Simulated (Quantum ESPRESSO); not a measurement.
Worked example: self-consistent single point of SnF3 (Fm-3m, 8 atoms in the cell) in Quantum ESPRESSO

Method of the run: PBEsol, GBRV 1.5 ultrasoft (PBESOL) pseudopotentials (plane waves; Quantum ESPRESSO).

Input:

```fortran
&CONTROL
 calculation = 'scf',
 prefix = 'snf3',
 outdir = './tmp',
 pseudo_dir = './',
 verbosity = 'high',
 tprnfor = .true.,
 tstress = .true.,
/
&SYSTEM
 ibrav = 0,
 nat = 8,
 ntyp = 2,
 ecutwfc = 40,
 ecutrho = 200,
 occupations = 'smearing',
 smearing = 'fd',
 degauss = 0.0036749,
/
&ELECTRONS
 conv_thr = 1.0e-11,
 mixing_beta = 0.3,
/
ATOMIC_SPECIES
Sn   118.7100  sn_pbesol_v1.4.uspp.F.UPF
F     18.9984  f_pbesol_v1.4.uspp.F.UPF
CELL_PARAMETERS {angstrom}
   0.0000000000     4.3124440000     4.3124440000
   4.3124440000     0.0000000000     4.3124440000
   4.3124440000     4.3124440000     0.0000000000
ATOMIC_POSITIONS {crystal}
Sn    0.5000000000    0.5000000000    0.5000000000
Sn    0.0000000000    0.0000000000    0.0000000000
F     0.7281900000    0.2718100000    0.7281900000
F     0.2718100000    0.7281900000    0.2718100000
F     0.7281900000    0.2718100000    0.2718100000
F     0.2718100000    0.7281900000    0.7281900000
F     0.7281900000    0.7281900000    0.2718100000
F     0.2718100000    0.2718100000    0.7281900000
K_POINTS {automatic}
6 6 6  0 0 0
```

The program printed (abridged):

```
     Message from routine setup:
     using ibrav=0 with symmetry is DISCOURAGED, use correct ibrav instead
     G-vector sticks info
     --------------------
     sticks:   dense  smooth     PW     G-vecs:    dense   smooth      PW
     Sum        1813    1483    421                51493    37117    5769

     bravais-lattice index     =            0
     lattice parameter (alat)  =      11.5249  a.u.
     unit-cell volume          =    1082.4230 (a.u.)^3
     number of atoms/cell      =            8
     number of atomic types    =            2
     number of electrons       =        70.00
     number of Kohn-Sham states=           42
     kinetic-energy cutoff     =      40.0000  Ry
     charge density cutoff     =     200.0000  Ry
     scf convergence threshold =      1.0E-11
     mixing beta               =       0.3000
     number of iterations used =            8  plain     mixing
     Exchange-correlation= SLA  PW   PSX  PSC
                           (   1   4  10   8   0   0   0)

     crystal axes: (cart. coord. in units of alat)
               a(1) = (   0.000000   0.707107   0.707107 )
               a(2) = (   0.707107   0.000000   0.707107 )
               a(3) = (   0.707107   0.707107   0.000000 )

     reciprocal axes: (cart. coord. in units 2 pi/alat)
               b(1) = ( -0.707107  0.707107  0.707107 )
               b(2) = (  0.707107 -0.707107  0.707107 )
               b(3) = (  0.707107  0.707107 -0.707107 )

     ./sn_pbesol_v1.4.uspp.F.UPF
     Pseudo is Ultrasoft + core correction, Zval = 14.0
     Using radial grid of  891 points,  6 beta functions with:
     Q(r) pseudized with  8 coefficients,  rinner =    1.350   1.350   1.350
                                                       1.350   1.350

     ./f_pbesol_v1.4.uspp.F.UPF
     Pseudo is Ultrasoft, Zval =  7.0
     Using radial grid of  799 points,  4 beta functions with:
   [... lines left out ...]
         1        Sn     tau(   1) = (  0.5000000  0.5000000  0.5000000  )
         2        Sn     tau(   2) = (  0.0000000  0.0000000  0.0000000  )
         3        F      tau(   3) = (  0.7281900  0.2718100  0.7281900  )
         4        F      tau(   4) = (  0.2718100  0.7281900  0.2718100  )
         5        F      tau(   5) = (  0.7281900  0.2718100  0.2718100  )
         6        F      tau(   6) = (  0.2718100  0.7281900  0.7281900  )
         7        F      tau(   7) = (  0.7281900  0.7281900  0.2718100  )
         8        F      tau(   8) = (  0.2718100  0.2718100  0.7281900  )

     number of k points=    16  Fermi-Dirac smearing, width (Ry)=  0.0037
                       cart. coord. in units 2pi/alat
        k(    1) = (   0.0000000   0.0000000   0.0000000), wk =   0.0092593
        k(    2) = (   0.1178511   0.1178511  -0.1178511), wk =   0.0740741
        k(    3) = (   0.2357023   0.2357023  -0.2357023), wk =   0.0740741
   [... 13 lines left out ...]

     Dense  grid:    51493 G-vectors     FFT dimensions: (  54,  54,  54)

     Smooth grid:    37117 G-vectors     FFT dimensions: (  48,  48,  48)

     Initial potential from superposition of free atoms

     starting charge      67.9999, renormalised to      70.0000
     Self-consistent Calculation

     iteration #  1     ecut=    40.00 Ry     beta= 0.30
     Davidson diagonalization with overlap

---- Real-time Memory Report at c_bands before calling an iterative solver
           210 MiB given to the printing process from OS
            90 MiB allocation reported by mallinfo(arena+hblkhd)
------------------
     ethr =  1.00E-02,  avg # of iterations =  6.6

     Threshold (ethr) on eigenvalues was too large:
     Diagonalizing with lowered threshold

     Davidson diagonalization with overlap

---- Real-time Memory Report at c_bands before calling an iterative solver
           275 MiB given to the printing process from OS
           133 MiB allocation reported by mallinfo(arena+hblkhd)
------------------
     ethr =  9.94E-04,  avg # of iterations =  2.0

     total energy              =    -609.34770231 Ry
     estimated scf accuracy    <       0.71628233 Ry

     iteration #  2     ecut=    40.00 Ry     beta= 0.30
     Davidson diagonalization with overlap

   [... lines left out: the rest of iteration # 2 and the start of iteration # 3 ...]
------------------
     ethr =  2.07E-04,  avg # of iterations =  2.4

     total energy              =    -609.35218209 Ry
     estimated scf accuracy    <       0.01825410 Ry

   [... 10 blocks of this kind left out ...]

     iteration # 14     ecut=    40.00 Ry     beta= 0.30
     Davidson diagonalization with overlap

---- Real-time Memory Report at c_bands before calling an iterative solver
           313 MiB given to the printing process from OS
           146 MiB allocation reported by mallinfo(arena+hblkhd)
------------------
     ethr =  1.00E-13,  avg # of iterations =  3.0

     total energy              =    -609.35512549 Ry
     estimated scf accuracy    <          2.6E-11 Ry

     iteration # 15     ecut=    40.00 Ry     beta= 0.30
     Davidson diagonalization with overlap

---- Real-time Memory Report at c_bands before calling an iterative solver
           313 MiB given to the printing process from OS
           146 MiB allocation reported by mallinfo(arena+hblkhd)
------------------
     ethr =  1.00E-13,  avg # of iterations =  2.0
     End of self-consistent calculation

          k = 0.0000 0.0000 0.0000 (  4645 PWs)   bands (ev):

   -21.7143 -21.7143 -21.3968 -20.8084 -20.8084 -20.8084 -18.9461 -18.9461
   -18.9461 -18.5204 -18.5204 -18.3056 -18.3056 -18.3056 -17.5877 -17.5877
    -7.4463  -4.4672  -4.4672  -4.4672  -2.3992  -2.3992  -2.3992  -2.0338
    -2.0338  -1.7089  -1.7089  -1.7089  -1.5824  -1.5824  -1.5824  -1.0781
    -1.0781  -1.0781  -0.8472   6.7023   6.8561   6.8561   6.8561   8.6774
    10.7043  11.8692

     occupation numbers
     1.0000   1.0000   1.0000   1.0000   1.0000   1.0000   1.0000   1.0000
     1.0000   1.0000   1.0000   1.0000   1.0000   1.0000   1.0000   1.0000
     1.0000   1.0000   1.0000   1.0000   1.0000   1.0000   1.0000   1.0000
     1.0000   1.0000   1.0000   1.0000   1.0000   1.0000   1.0000   1.0000
     1.0000   1.0000   1.0000   0.0000   0.0000   0.0000   0.0000   0.0000
     0.0000   0.0000

          k = 0.1179 0.1179-0.1179 (  4651 PWs)   bands (ev):

   -21.7082 -21.7082 -21.3810 -20.8272 -20.8262 -20.8262 -18.9460 -18.9460
   -18.9460 -18.4617 -18.4617 -18.3057 -18.3057 -18.3057 -17.6394 -17.6394
    -7.3111  -4.7496  -4.3542  -4.3542  -2.3926  -2.3696  -2.3696  -2.1665
    -2.1665  -1.9652  -1.7162  -1.7162  -1.6043  -1.6043  -1.5607  -1.1235
    -1.1235  -1.1021  -0.2966   5.7446   7.0422   7.0422   7.7655   8.7370
    10.5617  11.5574

     occupation numbers
     1.0000   1.0000   1.0000   1.0000   1.0000   1.0000   1.0000   1.0000
     1.0000   1.0000   1.0000   1.0000   1.0000   1.0000   1.0000   1.0000
     1.0000   1.0000   1.0000   1.0000   1.0000   1.0000   1.0000   1.0000
     1.0000   1.0000   1.0000   1.0000   1.0000   1.0000   1.0000   1.0000
     1.0000   1.0000   1.0000   0.0000   0.0000   0.0000   0.0000   0.0000
     0.0000   0.0000

   [... 14 blocks of this kind left out ...]

     the Fermi energy is     2.6381 ev

!    total energy              =    -609.35512550 Ry
     estimated scf accuracy    <          2.3E-13 Ry
     smearing contrib. (-TS)   =      -0.00000000 Ry
     internal energy E=F+TS    =    -609.35512550 Ry

     The total energy is F=E-TS. E is the sum of the following terms:
     one-electron contribution =    -437.29940368 Ry
     hartree contribution      =     254.99373530 Ry
     xc contribution           =    -140.54802894 Ry
     ewald contribution        =    -286.50142817 Ry

     convergence has been achieved in  15 iterations

     Forces acting on atoms (cartesian axes, Ry/au):

     atom    1 type  1   force =     0.00000000    0.00000000    0.00000000
     atom    2 type  1   force =     0.00000000   -0.00000000   -0.00000000
     atom    3 type  2   force =     0.00000000    0.01427276    0.00000000
     atom    4 type  2   force =     0.00000000   -0.01427276    0.00000000
     atom    5 type  2   force =    -0.01427276    0.00000000    0.00000000
     atom    6 type  2   force =     0.01427276   -0.00000000    0.00000000
     atom    7 type  2   force =     0.00000000    0.00000000    0.01427276
     atom    8 type  2   force =    -0.00000000    0.00000000   -0.01427276

     Total force =     0.034961     Total SCF correction =     0.000001

          total   stress  (Ry/bohr**3)                   (kbar)     P=       18.10
   0.00012307  -0.00000000   0.00000000           18.10       -0.00        0.00
  -0.00000000   0.00012307  -0.00000000           -0.00       18.10       -0.00
   0.00000000   0.00000000   0.00012307            0.00        0.00       18.10

   JOB DONE.
```

The run converged in 15 iterations.

The starting cell comes from a database of computed structures (which also holds hypothetical and non-ambient phases and stackings), without a prior relaxation at this level. Its lattice was rescaled by a random factor within 2.5 % of one.

Cost on one core of a shared machine: roughly 2 min.
